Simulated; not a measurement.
```
NbN
1.0
    0.00000     2.19023     2.19023
    2.19023     0.00000     2.19023
    2.19023     2.19023     0.00000
N Nb
1 1
Direct
  0.00000   0.00000   0.00000
  0.50000   0.50000   0.50000
```

Question: This cell was relaxed within its symmetry with PBEsol density-functional theory (plane waves, PAW). Can a quasi-harmonic thermal-expansion study be run on it?

Answer: No: one of the study's cells has modes far below zero and is most likely at no minimum at this level, though too few k-points were not ruled out (phonon / k mesh 6×6×6 / 18×18×18, smearing 0.15 eV). The program stopped with this message:

```
vibrations stand at or below zero in cell 4 (0.764 modes a cell, the lowest at -318.0 cm⁻¹): the crystal is at no minimum there, or its k-points are too few: type the crystal that it becomes, another pressure, or a denser kpoints.mp_grid, in a new run
```

The program is a code for electronic structure.

Keys are those of the program.
